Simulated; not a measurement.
Pressure series in Ce

Take Ce in the fcc (Cu type) structure (space group Fm-3m, No. 225; a = 4.7316 Å) as the base.

Cell and atoms are relaxed at each pressure.

Levels (PAW, earlier PAW set): PBE (420 eV, no SOC); r2SCAN (500 eV, no SOC).

The base cell above is that of PBE; each level relaxes its own structures.

| case | volume per atom, PBE | volume per atom, r2SCAN |
|---|---|---|
| pressure −2 GPa | 28.08 Å³ | 26.72 Å³ |
| pressure −1 GPa | 27.22 Å³ | 25.99 Å³ |
| pressure 0.3 GPa | 26.28 Å³ | 25.21 Å³ |
| pressure 0.7 GPa | 26.03 Å³ | 24.98 Å³ |
| pressure 1.5 GPa | 25.55 Å³ | 24.58 Å³ |
| pressure 3 GPa | 24.77 Å³ | 23.91 Å³ |
| pressure 5 GPa | 23.90 Å³ | 23.14 Å³ |
| pressure 7.5 GPa | 22.99 Å³ | 22.33 Å³ |
| pressure 10 GPa | 22.22 Å³ | 21.66 Å³ |

PBE lies above r2SCAN in every row, by 0.56 Å³ to 1.36 Å³. They put the cases in the same order.

The 4f electrons are in the valence with no U and their state was not checked, so volumes and moments can be off. Load acts through the strain it causes; cell and atoms are relaxed under it. Whether these cells are dynamically stable was not tested. Competing high-pressure phases were not computed. Starting moments died away, wholly or in part, for the base; another magnetic solution may exist. The final runs are not spin-polarised.
